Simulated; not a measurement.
Electronic density of states of amorphous carbon (C$_{48}$), density 2.03 g/cm³, on a 2×2×2 Γ-centred mesh with a Gaussian width of 0.1 eV; energies count from the Fermi level. Cell and mesh are small, so fine structure isn't converged. Method: PBE-D3(BJ), scalar-relativistic without spin-orbit coupling (plane waves to 420 eV, PAW). Sampling: a 2×2×2 Γ-centred mesh; Fermi-Dirac width 0.05 eV; no spin polarisation. The levels at the Fermi energy are partly filled. A closed spacing in one fast-quenched cell at PBE doesn't show the material to be a metal.

It comes from a melt-quench run on a machine-learned potential (CHGNet), relaxed afterwards by DFT. The hot cell started wider than the set density and was brought back towards it in steps. It is the lowest in DFT energy of 2 quenches. It is a model cell: composition and starting density were chosen by hand, and all elements were melted together. The geometry includes D3(BJ) dispersion. Its density started from a set value of 2.04 and ended at 2.03 g/cm³. Cooling (nominally 410 K/ps over its main leg) ran many orders faster than in experiment, which tends to leave more defects and strain. A cell of this size samples the disorder only roughly. The volume was free in the relaxation, at fixed shape. Stress components on the final sampling reach 3.5 GPa. On a 2×2×2 Γ-centred mesh force components of up to 0.62 eV/Å stay, since the relaxation ran on one k-point at (1/4, 1/4, 1/4).

(E - EF (eV), states/(eV atom)): (-12.00, 0.20); (-11.90, 0.19); (-11.80, 0.06); (-11.70, 0.09); (-11.60, 0.19); (-11.50, 0.22); (-11.40, 0.17); (-11.30, 0.14); (-11.20, 0.20); (-11.10, 0.22); (-11.00, 0.18); (-10.90, 0.18); (-10.80, 0.14); (-10.70, 0.16); (-10.60, 0.21); (-10.50, 0.18); (-10.40, 0.16); (-10.30, 0.18); (-10.20, 0.20); (-10.10, 0.21); (-10.00, 0.19); (-9.90, 0.18); (-9.80, 0.19); (-9.70, 0.17); (-9.60, 0.22); (-9.50, 0.20); (-9.40, 0.20); (-9.30, 0.21); (-9.20, 0.21); (-9.10, 0.22); (-9.00, 0.24); (-8.90, 0.28); (-8.80, 0.24); (-8.70, 0.20); (-8.60, 0.26); (-8.50, 0.25); (-8.40, 0.28); (-8.30, 0.33); (-8.20, 0.26); (-8.10, 0.22); (-8.00, 0.25); (-7.90, 0.28); (-7.80, 0.29); (-7.70, 0.29); (-7.60, 0.33); (-7.50, 0.33); (-7.40, 0.31); (-7.30, 0.30); (-7.20, 0.30); (-7.10, 0.33); (-7.00, 0.36); (-6.90, 0.33); (-6.80, 0.26); (-6.70, 0.29); (-6.60, 0.36); (-6.50, 0.38); (-6.40, 0.35); (-6.30, 0.37); (-6.20, 0.40); (-6.10, 0.38); (-6.00, 0.35); (-5.90, 0.35); (-5.80, 0.35); (-5.70, 0.33); (-5.60, 0.34); (-5.50, 0.38); (-5.40, 0.35); (-5.30, 0.31); (-5.20, 0.32); (-5.10, 0.34); (-5.00, 0.32); (-4.90, 0.29); (-4.80, 0.26); (-4.70, 0.30); (-4.60, 0.29); (-4.50, 0.28); (-4.40, 0.35); (-4.30, 0.29); (-4.20, 0.22); (-4.10, 0.24); (-4.00, 0.17); (-3.90, 0.18); (-3.80, 0.24); (-3.70, 0.22); (-3.60, 0.21); (-3.50, 0.19); (-3.40, 0.25); (-3.30, 0.23); (-3.20, 0.17); (-3.10, 0.18); (-3.00, 0.18); (-2.90, 0.16); (-2.80, 0.18); (-2.70, 0.19); (-2.60, 0.19); (-2.50, 0.21); (-2.40, 0.19); (-2.30, 0.25); (-2.20, 0.28); (-2.10, 0.24); (-2.00, 0.24); (-1.90, 0.22); (-1.80, 0.18); (-1.70, 0.15); (-1.60, 0.18); (-1.50, 0.20); (-1.40, 0.16); (-1.30, 0.13); (-1.20, 0.14); (-1.10, 0.14); (-1.00, 0.14); (-0.90, 0.20); (-0.80, 0.27); (-0.70, 0.22); (-0.60, 0.14); (-0.50, 0.14); (-0.40, 0.15); (-0.30, 0.15); (-0.20, 0.16); (-0.10, 0.17); (0.00, 0.13); (0.10, 0.16); (0.20, 0.18); (0.30, 0.12); (0.40, 0.15); (0.50, 0.18); (0.60, 0.12); (0.70, 0.12); (0.80, 0.20); (0.90, 0.21); (1.00, 0.18); (1.10, 0.16); (1.20, 0.21); (1.30, 0.20); (1.40, 0.14); (1.50, 0.11); (1.60, 0.14); (1.70, 0.17); (1.80, 0.17); (1.90, 0.16); (2.00, 0.13); (2.10, 0.16); (2.20, 0.22); (2.30, 0.19); (2.40, 0.16); (2.50, 0.14); (2.60, 0.08); (2.70, 0.09); (2.80, 0.14); (2.90, 0.17); (3.00, 0.19); (3.10, 0.20); (3.20, 0.22); (3.30, 0.20); (3.40, 0.16); (3.50, 0.19); (3.60, 0.22); (3.70, 0.21); (3.80, 0.19); (3.90, 0.15); (4.00, 0.12); (4.10, 0.15); (4.20, 0.16); (4.30, 0.20); (4.40, 0.24); (4.50, 0.15); (4.60, 0.15)
